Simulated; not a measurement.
# Bi4Te3 (R-3m, No. 166, 7 atoms in the cell; start COD 9011203)

Method: PBE-D3(BJ) (plane waves, PAW).

Numerical settings: plane-wave cutoff 520 eV, 10×10×10 k mesh, Fermi–Dirac smearing 0.01 eV, scalar-relativistic PAW data made under PBE.

Cell (relaxed at this level):

```
Bi4Te3
1.0
    2.22235     1.28307    13.85252
   -2.22235     1.28307    13.85252
    0.00000    -2.56615    13.85252
Bi Te
4 3
Direct
  0.71429   0.71429   0.71429
  0.28571   0.28571   0.28571
  0.14654   0.14654   0.14654
  0.85346   0.85346   0.85346
  0.00000   0.00000   0.00000
  0.42214   0.42214   0.42214
  0.57786   0.57786   0.57786
```

For Bi4Te3 (R-3m, No. 166, 7 atoms in the cell; start COD 9011203), the smallest gap on the SCF k mesh is 0.10 eV and the Γ–Γ gap is 0.91 eV. The smallest gap lies at a mesh point next to Γ, so the gap changes steeply there. The 0.10 eV is only an upper bound: between mesh points the gap can be smaller or close, which would make this a semimetal at this level.

Note: the relaxation could not lower the start's symmetry, so the cell can be a saddle point above a distorted one.

Spin–orbit coupling is not included; it can close the smallest gap of 0.10 eV.

The computed numbers hold no vibrational or temperature effects.

Computing time: about 7 core-minutes (a rough figure).
